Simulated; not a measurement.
Data:

Host crystal: rock-salt TiN, a metal or without a clear band gap (PBE).

End structure of H on the 1x1 (111) surface of rock-salt TiN (cut with top plane N), one in a 2x1 cell, started at the site 'hollow N-N-N-Ti-Ti-Ti over N at depth 2.3 Å':

```yaml
crystal:
  lattice:
    - [6.00603, 0.00000, 0.00000]
    - [-1.50151, 2.60069, 0.00000]
    - [0.00000, 0.00000, 26.50000]
  atoms:
    - { symbol: N, position: [0.33333, 0.33333, 0.37010] }
    - { symbol: N, position: [0.83333, 0.33333, 0.37010] }
    - { symbol: Ti, position: [0.16667, 0.66667, 0.39923] }
    - { symbol: Ti, position: [0.66667, 0.66667, 0.39923] }
    - { symbol: N, position: [0.00000, 0.00000, 0.45713] }
    - { symbol: N, position: [0.50000, 0.00000, 0.45713] }
    - { symbol: Ti, position: [0.32898, 0.32898, 0.49991] }
    - { symbol: Ti, position: [0.82754, 0.32754, 0.49946] }
    - { symbol: N, position: [0.16374, 0.66374, 0.54632] }
    - { symbol: N, position: [0.66772, 0.66772, 0.54569] }
    - { symbol: Ti, position: [0.01391, 0.01391, 0.59595] }
    - { symbol: Ti, position: [0.49473, 0.99473, 0.59881] }
    - { symbol: N, position: [0.33200, 0.33200, 0.63085] }
    - { symbol: N, position: [0.83442, 0.33442, 0.63411] }
    - { symbol: H, position: [0.83968, 0.33968, 0.67269] }
```

Set-up: 15 atoms, 6.9 Å thick at the start under the adsorbate (thin: gaps and levels are the slab's own); mesh 5x10x1; 0.1 eV smearing; dipole correction on; 6 atoms held, the rest relaxed; held to the start's symmetry, so lower structures may exist; no spin, no spin-orbit, no U, no dispersion correction. At the end it is bonded to N. In PBE it is, or lies within 0.03 eV of, the lowest of the starts that converged.

A negative adsorption energy means that the adsorbate is more stable on the surface than in its reference.

Q: What is the computed adsorption energy against ½ H2(g) (PBE)?

A: -0.91 eV

Q: Estimate the work function of the top face that PBE returns for this input.

A: 4.12 eV

Q: Give the change of the step from the bottom to the top vacuum level, against the clean slab at the level PBE.

A: -2.60 eV
